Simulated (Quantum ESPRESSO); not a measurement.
# Several settings converged on LiMoN2 (R3m, 4 atoms in the cell)

```
LiMoN2
1.0
    1.45292     0.83884     5.32549
   -1.45292     0.83884     5.32549
    0.00000    -1.67769     5.32549
Li Mo N
1 1 2
Direct
  0.41672   0.41672   0.41672
  0.58592   0.58592   0.58592
  0.84262   0.84262   0.84262
  0.99655   0.99655   0.99655
```

Base method: LDA (PZ), GBRV 1.5 ultrasoft (LDA) pseudopotentials (plane waves; Quantum ESPRESSO 7.5).

Base settings: ecutwfc = 40 Ry; ecutrho = 320 Ry; occupations = smearing; smearing = gauss; degauss = 0.0073499 Ry; potentials = {Li: li_lda_v1.4.uspp.F.UPF, Mo: mo_lda_v1.uspp.F.UPF, N: n_lda_v1.2.uspp.F.UPF}; K_POINTS = automatic 5 5 5 0 0 0; conv_thr = 1e-10 Ry; mixing_beta = 0.5.

The count of work is k-points × plane waves × bands × iterations; it is no time. 

**The cutoff for other potential files**

Level: DFT, LDA (PZ), plane waves, PSlibrary PAW (LDA) pseudopotentials.

In this ladder: pseudopotentials = {Li: Li.pz-s-kjpaw_psl.1.0.0.UPF, Mo: Mo.pz-spn-kjpaw_psl.1.0.0.UPF, N: N.pz-n-kjpaw_psl.1.0.0.UPF}. Moved along: ecutrho.

The mesh stays at the base's, so the ladder's end is converged at best in this setting alone.

Only quantities that move along the ladder and can be compared are tabulated.

```csv
ecutwfc,free energy less the last step's (meV/atom),pressure (GPa),largest difference of a force vector from the last step's (eV/Å),count of work / last
52 Ry,31.09,-12.56,0.008,0.11
63 Ry,13.61,-11.89,0.003,0.14
80 Ry,5.78,-11.48,0.001,0.21
98 Ry,2.81,-11.46,0.000,0.28
115 Ry,1.30,-11.38,0.000,0.35
138 Ry,0.84,-11.34,0.000,0.47
172 Ry,0.26,-11.34,0.000,0.65
230 Ry,0.00,-11.33,0.000,1.0
```

Coarsest ecutwfc that holds the pressure within 0.2 GPa of the last step, with all finer ones: 80 Ry, at 0.21 of the last step's count of work; the step before is off by 0.56 GPa.

Coarsest ecutwfc that holds the free energy within 2 meV/atom of the last step, with all finer ones: 115 Ry, at 0.35 of the last step's count of work; the step before is off by 2.8 meV/atom.

Coarsest ecutwfc that holds the forces within 0.005 eV/Å of the last step, with all finer ones: 63 Ry, at 0.14 of the last step's count of work; the step before is off by 0.008 eV/Å.

At the lowest cutoff the pressure lies 1.2 GPa under the last step's, the usual sign of Pulay stress in an incomplete plane-wave basis.

**The density cutoff**

The second cell is the first with its lattice scaled by 0.98.

The mesh stays at the base's, so the ladder's end is converged at best in this setting alone.

Only quantities that move along the ladder and can be compared are tabulated.

| ecutrho | free energy less the last step's (meV/atom) | energy of the compressed cell less the first (meV/atom) | pressure (GPa) | largest difference of a force vector from the last step's (eV/Å) |
|---|---|---|---|---|
| 80 Ry | -9.84 | -16.87 | -10.95 | 0.017 |
| 120 Ry | 1.12 | -17.95 | -12.25 | 0.002 |
| 160 Ry | -0.25 | -17.88 | -12.25 | 0.001 |
| 200 Ry | -0.12 | -17.87 | -12.27 | 0.000 |
| 240 Ry | -0.01 | -17.86 | -12.24 | 0.000 |
| 320 Ry | 0.07 | -17.85 | -12.25 | 0.000 |
| 400 Ry | 0.01 | -17.86 | -12.26 | 0.000 |
| 640 Ry | 0.00 | -17.86 | -12.26 | 0.000 |

Coarsest ecutrho that holds the pressure within 0.05 GPa of the last step, with all finer ones: 120 Ry; the step before is off by 1.3 GPa.

Coarsest ecutrho that holds the energy of the compressed cell less the first within 0.5 meV/atom of the last step, with all finer ones: 120 Ry; the step before is off by 0.99 meV/atom.

Coarsest ecutrho that holds the forces within 0.01 eV/Å of the last step, with all finer ones: 120 Ry; the step before is off by 0.017 eV/Å.

The energy difference between the two cells stays within 1 meV/atom of the last step's from 80 Ry on, the total only from 160 Ry on: much of the error is common to both cells and cancels.

On the base run: the starting cell comes from a database of computed structures (which also holds hypothetical and non-ambient phases and stackings), without a prior relaxation at this level. Its lattice was rescaled by up to half a per cent. One atom was moved a little off its site on purpose. Spin polarisation is off; with an odd number of electrons in the cell that forces a metal, and a magnetic state may lie lower. In the base run, with a pressure of about -12 GPa the cell is away from its equilibrium volume at this level. Without a gap this mesh is coarse (it stands for a supercell whose shortest vector is 15 Å).
